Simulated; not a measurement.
Starting geometry of a relaxation of a model of amorphous Pb12Si12O36, as a machine-learned potential (CHGNet) left it. It is a model cell: composition and starting density were chosen by hand, and all elements were melted together.

```
CELL_PARAMETERS angstrom
     10.07237     0.00000     0.00000
      0.00000    10.07237     0.00000
      0.00000     0.00000    10.07237
ATOMIC_POSITIONS crystal
  Pb 0.72700 0.46502 0.70835
  Pb 0.36192 0.05418 0.90377
  Pb 0.74248 0.08286 0.11736
  Pb 0.36009 0.36831 0.65117
  Pb 0.99001 0.21623 0.85746
  Pb 0.06762 0.57537 0.43911
  Pb 0.74163 0.23340 0.43455
  Pb 0.51533 0.71695 0.78171
  Pb 0.06493 0.90262 0.25936
  Pb 0.38572 0.27865 0.25007
  Pb 0.76760 0.60439 0.21292
  Pb 0.18514 0.57244 0.98855
  Si 0.79144 0.89007 0.42215
  Si 0.49917 0.96242 0.35842
  Si 0.00933 0.89964 0.95079
  Si 0.08688 0.24308 0.44956
  Si 0.35426 0.71199 0.24853
  Si 0.86136 0.80824 0.70723
  Si 0.16050 0.77744 0.72253
  Si 0.97097 0.33861 0.18670
  Si 0.48427 0.39828 0.96989
  Si 0.62633 0.16431 0.80973
  Si 0.53690 0.52283 0.44099
  Si 0.27288 0.02637 0.56949
  O  0.52569 0.39669 0.12533
  O  0.57027 0.50263 0.87643
  O  0.74509 0.70172 0.73312
  O  0.00757 0.73490 0.67586
  O  0.22040 0.87642 0.60730
  O  0.40667 0.86836 0.26383
  O  0.82861 0.90563 0.58120
  O  0.41271 0.00835 0.48914
  O  0.20095 0.70961 0.30805
  O  0.52786 0.56001 0.60161
  O  0.51376 0.24132 0.91166
  O  0.88670 0.89728 0.84163
  O  0.18555 0.36557 0.49269
  O  0.61916 0.24828 0.67194
  O  0.25143 0.64963 0.75118
  O  0.87319 0.76477 0.35616
  O  0.02196 0.34858 0.03424
  O  0.32538 0.40784 0.93875
  O  0.35963 0.67147 0.09383
  O  0.62825 0.87595 0.40991
  O  0.99818 0.79170 0.07015
  O  0.44999 0.62233 0.34699
  O  0.56177 0.01348 0.81149
  O  0.83884 0.02287 0.34167
  O  0.07355 0.25059 0.28404
  O  0.16211 0.09581 0.47014
  O  0.69425 0.51407 0.40251
  O  0.29259 0.11951 0.70025
  O  0.82088 0.27493 0.20016
  O  0.01944 0.04915 0.01126
  O  0.96580 0.49105 0.25066
  O  0.76871 0.18087 0.88654
  O  0.14598 0.86819 0.86013
  O  0.94789 0.25490 0.52860
  O  0.47326 0.37113 0.43514
  O  0.54469 0.09513 0.27650
```

Computed with PBE-D3(BJ), scalar-relativistic without spin-orbit coupling (plane waves to 420 eV, PAW). Sampling: the zone centre alone; Fermi-Dirac width 0.02 eV; no spin polarisation. The cell may change its volume, not its shape.

Cut-offs for bonds: Pb-Pb 3.21 Å, Pb-Si 2.83 Å, Pb-O 2.66 Å, Si-Si 2.60 Å, Si-O 1.92 Å, O-O 1.58 Å. Two cations that share two anions don't count as bonded, nor two that share one unless they lie closer than Pb-Pb 3.12 Å, Pb-Si 2.75 Å, Si-Si 2.38 Å.

Problem. What does the relaxation do?

Solution. The energy falls by 13 meV/atom in 40 steps, and the largest force component goes from 0.39 to 0.028 eV/Å. Self-consistency was reached. The volume changes by -8.5 %, to 935.0 Å³ (the energy change holds a step of up to some meV/atom where a fresh plane-wave basis is taken at the new cell). Stress components of up to 1.0 GPa stay. Mean coordination at one set of cut-offs (metal atoms count anions alone where O, N, F or Cl are present): Pb 3.25 to 3.33, Si 4.00 to 4.00, O 2.42 to 2.44. A later run seeded with moments lost them.

Problem. Which 12 atoms move most, and how (Å, apart from the cell's own change and a common shift)?

Solution. 
```csv
atom,dx,dy,dz
O33,0.59,-1.00,-0.78
O43,0.97,0.62,-0.21
O46,0.61,0.18,-0.14
O60,-0.47,-0.05,-0.39
O30,-0.47,-0.12,0.33
O50,-0.35,0.00,0.40
Si17,0.44,-0.06,-0.26
O39,-0.10,-0.35,-0.36
O40,-0.36,-0.27,0.13
O32,-0.21,0.41,-0.05
O54,0.45,-0.06,0.02
O51,0.12,-0.39,0.13
```
